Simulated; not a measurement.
## ZnO, response to strain

Take ZnO in the wurtzite structure (space group P6_3mc, No. 186) as the base.

```
ZnO
1.0
    3.27960     0.00000     0.00000
   -1.63980     2.84021     0.00000
    0.00000     0.00000     5.29330
Zn O
2 2
Cartesian
  1.63980   0.94674   0.01140
  0.00000   1.89348   2.65805
  1.63980   0.94674   3.29798
  0.00000   1.89348   0.65133
```

Cartesian axes are those of the cell as printed.

Strains are applied to the cell and any free atomic positions relax; under stress the whole cell relaxes.

The values are results of DFT with PBE, PAW potentials and a 420 eV plane-wave cutoff, without spin-orbit coupling, not measurements.

Notes on the quantities. energy relative to the base: free energy F; pressure: mean of the normal stresses, compression positive.

| variant | shortest interatomic distance | energy relative to the base | pressure | electron mass |
|---|---|---|---|---|
| base | 3.777 bohr | 0 meV/atom | 0.00 GPa | 0.14 mₑ (at Γ) |
| isotropic strain +5.34 % | 3.979 bohr | +107 meV/atom | -14.24 GPa | 0.096 mₑ (at Γ) |
| uniaxial strain ε_xx = −3.46 % | 3.732 bohr | +8.9 meV/atom | 4.77 GPa | 0.14 mₑ along x, 0.15 mₑ along y, 0.14 mₑ along z (at Γ) |
| uniaxial strain ε_yy = +0.73 % | ? | ? | ? | ? |
| uniaxial stress, 1 GPa tension along x | 3.780 bohr | +0.3 meV/atom | – | 0.14 mₑ (at Γ) |

Q: Some entries are withheld; estimate them.

A: 
- uniaxial strain ε_yy = +0.73 %, shortest interatomic distance: 3.786 bohr
- uniaxial strain ε_yy = +0.73 %, energy relative to the base: +0.4 meV/atom
- uniaxial strain ε_yy = +0.73 %, pressure: -0.93 GPa
- uniaxial strain ε_yy = +0.73 %, electron mass: 0.13 mₑ (at Γ)

The levels and masses belong to the bands next to the band gap. Effective masses come from finite differences of ±0.01 Å⁻¹. Stability under load was not tested beyond the relaxation.
